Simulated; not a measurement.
Start of a relaxation of (Ce,Sn)O2 alloy cell CeSnO4 (polar orthorhombic (Pca2_1) start), prepared with a machine-learned potential:

```
CELL_PARAMETERS angstrom
      5.51990     0.00000    -0.04214
      0.00000    10.74630     0.00000
     -0.03909     0.00000     5.35896
ATOMIC_POSITIONS crystal
  Sn 0.54875 0.37355 0.29412
  Sn 0.54875 0.87355 0.29412
  Ce 0.99325 0.37590 0.79631
  Ce 0.99325 0.87590 0.79631
  Ce 0.49325 0.12410 0.79631
  Ce 0.49325 0.62410 0.79631
  Sn 0.04875 0.12645 0.29412
  Sn 0.04875 0.62645 0.29412
  O  0.80248 0.51413 0.09947
  O  0.80248 0.01413 0.09947
  O  0.67363 0.47236 0.59230
  O  0.67363 0.97236 0.59230
  O  0.17363 0.02764 0.59230
  O  0.17363 0.52764 0.59230
  O  0.30249 0.98587 0.09946
  O  0.30249 0.48587 0.09946
  O  0.30467 0.26276 0.48929
  O  0.30467 0.76276 0.48929
  O  0.17722 0.22198 0.99652
  O  0.17722 0.72198 0.99652
  O  0.67722 0.27802 0.99651
  O  0.67722 0.77802 0.99651
  O  0.80467 0.23724 0.48929
  O  0.80467 0.73724 0.48929
```

Method: PBE (plane waves to 420 eV, PAW). Spin–orbit coupling is left out; the runs are not spin-polarised; cerium has no Hubbard term. Its k-point mesh 4×2×4, Fermi–Dirac width 0.01 eV.

Held fixed: nothing of the cell; free forces relaxed under 0.03 eV/Å.

**Question.** What does it relax into, and how much energy is released?

**Answer.** The energy falls by 0.046 eV, and the end has space group Pc, which the start had and the run cannot lower.

```
CELL_PARAMETERS angstrom
      5.54192     0.00000    -0.00961
      0.00000    10.77180     0.00000
     -0.00796     0.00000     5.31915
ATOMIC_POSITIONS crystal
  Sn 0.54380 0.37446 0.29509
  Sn 0.54380 0.87446 0.29509
  Ce 0.99865 0.37538 0.79561
  Ce 0.99865 0.87538 0.79561
  Ce 0.49865 0.12462 0.79561
  Ce 0.49865 0.62462 0.79561
  Sn 0.04380 0.12554 0.29509
  Sn 0.04380 0.62554 0.29509
  O  0.80578 0.51465 0.09448
  O  0.80578 0.01465 0.09448
  O  0.67307 0.47287 0.59043
  O  0.67307 0.97287 0.59043
  O  0.17307 0.02713 0.59043
  O  0.17307 0.52713 0.59043
  O  0.30578 0.98535 0.09448
  O  0.30578 0.48535 0.09448
  O  0.30549 0.26370 0.49420
  O  0.30549 0.76370 0.49420
  O  0.17322 0.22223 0.99819
  O  0.17322 0.72223 0.99819
  O  0.67322 0.27777 0.99819
  O  0.67322 0.77777 0.99819
  O  0.80549 0.23630 0.49420
  O  0.80549 0.73630 0.49420
```
